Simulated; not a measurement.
ZrAl3 (I4/mmm, No. 139) was calculated with PBE-D4 (plane waves, PAW).

Settings: plane-wave cutoff 520 eV, scalar-relativistic PAW data made under PBE.

Computed at the level's own relaxed cell.

Problem. What does this level give for the equilibrium volume per atom, equilibrium lattice constant a and c axis length?

Solution. 
equilibrium volume per atom: 17.00 Å³/atom
equilibrium lattice constant a: 3.982 Å
c axis length: 17.153 Å

Note: the bulk modulus comes from volumes at which shape and atoms were relaxed.

Computed values are for the static lattice.
